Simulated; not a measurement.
```
CELL_PARAMETERS angstrom
      0.00554    -6.30304    -4.70982
     -5.41174     3.12447    -4.66844
      5.46136     3.14673    -4.70982
ATOMIC_POSITIONS crystal
  Ag 0.74428 0.74437 0.24857
  Li 0.81023 0.28061 0.78212
  Li 0.28929 0.78183 0.79350
  Ag 0.24070 0.24438 0.24362
  Li 0.29350 0.28183 0.78929
  Li 0.28212 0.78061 0.31023
  Ag 0.74857 0.24437 0.24428
  Ag 0.74362 0.74438 0.74070
  Nb 0.50049 0.50308 0.00296
  Nb 0.49259 0.00545 0.50642
  Nb 0.00699 0.49613 0.49730
  Nb 0.01087 0.99857 0.99925
  Nb 0.99730 0.99613 0.50699
  Nb 0.00642 0.50545 0.99259
  Nb 0.50296 0.00308 0.00049
  Nb 0.49925 0.49857 0.51087
  O  0.72699 0.02399 0.45281
  O  0.73696 0.51660 0.93987
  O  0.23909 0.03224 0.92987
  O  0.23354 0.53531 0.44005
  O  0.94381 0.73585 0.51679
  O  0.94312 0.23577 0.01014
  O  0.43323 0.73616 0.02381
  O  0.42980 0.23836 0.54200
  O  0.03734 0.94309 0.23014
  O  0.02580 0.43492 0.73085
  O  0.50781 0.93564 0.73859
  O  0.51894 0.44606 0.23627
  O  0.01679 0.23585 0.44381
  O  0.04200 0.73836 0.92980
  O  0.52381 0.23616 0.93323
  O  0.51014 0.73577 0.44312
  O  0.23085 0.93492 0.52580
  O  0.23859 0.43564 0.00781
  O  0.73627 0.94606 0.01894
  O  0.73014 0.44309 0.53734
  O  0.94005 0.03531 0.73354
  O  0.95281 0.52399 0.22699
  O  0.43987 0.01660 0.23696
  O  0.42987 0.53224 0.73909
```

The numbers are results of PBE (plane waves to 420 eV, PAW), not measurements. Scalar-relativistic, without spin–orbit coupling; the runs are not spin-polarised; PBE gaps are too small against experiment. Its k-point mesh 3×3×3, Fermi–Dirac width 0.01 eV.

Task: Give the composition and order of this alloy cell, and its volume, bond lengths and gap.

Result: A 40-atom cell of (Li,Ag)NbO3 started in the LiNbO3 type structure, site fractions Li 0.500, Ag 0.500, short-range order 0.00 in the first shell of the mixed sites (0 is random, a negative value favours unlike neighbours), space group Cc at the end.
The volume per atom comes out as 12.05 Å³, the Nb–O bonds is 2.030 Å on average, from 1.855 to 2.240 (48) and the Ag–Nb distance between neighbouring cations (not a bond) comes out as 3.413 Å on average, from 3.311 to 3.664 (32). The shorter Li–O bonds are 2.217 Å on average, from 2.123 to 2.359 (20), with longer Li–O contacts left out of this mean. The PBE gap over the mesh and listed points off it is 2.26 eV.
